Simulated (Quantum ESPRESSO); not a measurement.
Worked example: self-consistent single point of Nb5Si3 (I4/mcm, 16 atoms in the cell) in Quantum ESPRESSO.

Level of theory: LDA (PZ), GBRV 1.5 ultrasoft (LDA) pseudopotentials (plane waves; Quantum ESPRESSO).

```
Nb5Si3
1.0
   -3.30062     3.30062     5.96356
    3.30062    -3.30062     5.96356
    3.30062     3.30062    -5.96356
Nb Si
10 6
Direct
  0.01755   0.18481   0.50000
  0.98245   0.81519   0.50000
  0.18481   0.68481   0.16726
  0.81519   0.31519   0.83274
  0.68481   0.51755   0.50000
  0.31519   0.48245   0.50000
  0.51755   0.01755   0.83274
  0.48245   0.98245   0.16726
  0.50000   0.50000   0.00000
  0.00000   0.00000   0.00000
  0.12846   0.62846   0.75692
  0.87154   0.37154   0.24308
  0.62846   0.87154   0.50000
  0.37154   0.12846   0.50000
  0.75000   0.75000   0.00000
  0.25000   0.25000   0.00000
```

Reference input (self-consistent single point, DFT, LDA (PZ), plane waves, GBRV 1.5 ultrasoft (LDA) pseudopotentials): ecutwfc = 40 Ry; ecutrho = 320 Ry; occupations = smearing; smearing = cold; degauss = 0.019992 Ry; potentials = {Nb: nb_lda_v1.uspp.F.UPF, Si: si_lda_v1.uspp.F.UPF}; K_POINTS = automatic 5 5 5 0 0 0; conv_thr = 1e-10 Ry. This run's input differs from it in these lines:

```diff
@@ -16,3 +16,3 @@
    smearing = 'cold',
-   degauss = 0.019992,
+   degauss = 0.0018375,
 /
```

Log, with long lists cut:

```
     Self-consistent Calculation

     iteration #  1     ecut=    40.00 Ry     beta= 0.70

     total energy              =   -1238.70399833 Ry
     estimated scf accuracy    <       2.01669707 Ry

     iteration #  2     ecut=    40.00 Ry     beta= 0.70

     total energy              =   -1238.63665786 Ry
     estimated scf accuracy    <       3.35479621 Ry

     iteration #  3     ecut=    40.00 Ry     beta= 0.70

     total energy              =   -1239.02091223 Ry
     estimated scf accuracy    <       4.36809407 Ry

   [... 10 blocks of this kind left out ...]

     iteration # 14     ecut=    40.00 Ry     beta= 0.70
     Minimization algorithm failed to find Fermi energy: reverting to bisection
     Possible cause: smearing is larger than the electronic band-gap.

     total energy              =   -1239.52905789 Ry
     estimated scf accuracy    <          1.6E-09 Ry

     iteration # 15     ecut=    40.00 Ry     beta= 0.70
     Minimization algorithm failed to find Fermi energy: reverting to bisection
     Possible cause: smearing is larger than the electronic band-gap.
     End of self-consistent calculation

     the Fermi energy is    15.9655 ev

!    total energy              =   -1239.52905790 Ry
     estimated scf accuracy    <          7.7E-11 Ry
     smearing contrib. (-TS)   =       0.00005770 Ry
     internal energy E=F+TS    =   -1239.52911559 Ry

     convergence has been achieved in  15 iterations

     Forces acting on atoms (cartesian axes, Ry/au):

     atom    1 type  1   force =    -0.00146754    0.00146754    0.00146043
     atom    2 type  1   force =     0.00146754   -0.00146754   -0.00146043
     atom    3 type  1   force =    -0.00146754   -0.00146754    0.00146043
     atom    4 type  1   force =     0.00146754    0.00146754   -0.00146043
     atom    5 type  1   force =     0.00146754   -0.00146754    0.00146043
   [... lines left out ...]

     Total force =     0.014746     Total SCF correction =     0.000032

          total   stress  (Ry/bohr**3)                   (kbar)     P=      -87.92
  -0.00059940   0.00000000  -0.00000000          -88.17        0.00       -0.00
  -0.00000000  -0.00059940  -0.00000000           -0.00      -88.17       -0.00
  -0.00000000  -0.00000000  -0.00059423           -0.00       -0.00      -87.41

   JOB DONE.
```

The run converged in 15 iterations. Against the reference run the free energy stays essentially unchanged (within 1 meV/atom), the pressure moves little (-8.78 to -8.79 GPa) and the largest force goes from 0.153 to 0.166 eV/Å. Both runs use the same 5 5 5 k-mesh, and a metal needs a denser mesh at a narrower smearing, so the change in force may come largely from k-point sampling; no denser mesh was run to tell.

The starting cell comes from a database of computed structures (which also holds hypothetical and non-ambient phases and stackings), without a prior relaxation at this level. Spin polarisation is off. With a pressure of about -9 GPa the cell is away from its equilibrium volume at this level.

Cost on one core of a shared machine: roughly 6 min.
